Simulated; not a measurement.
**TiSi (model structure, started from the MnP type, Pnma, No. 62, 8 atoms in the cell): volume per atom by level of theory**

No measured value is used here.

Q: Put these levels in order of the volume per atom that they give for TiSi (model structure, started from the MnP type, Pnma, No. 62, 8 atoms in the cell), smallest first: PBE, PBE-D3(BJ), PBEsol.

A: PBE-D3(BJ) (14.83 Å³/atom), PBEsol (15.05 Å³/atom), PBE (15.57 Å³/atom)

The program's density-functional and Hartree–Fock values are scalar-relativistic unless marked +SOC, with PAW data made under PBE.

A model structure was made by putting elements into a prototype or built by hand; it is no filed structure, need not be a known phase, and can be a saddle point held by its symmetry.
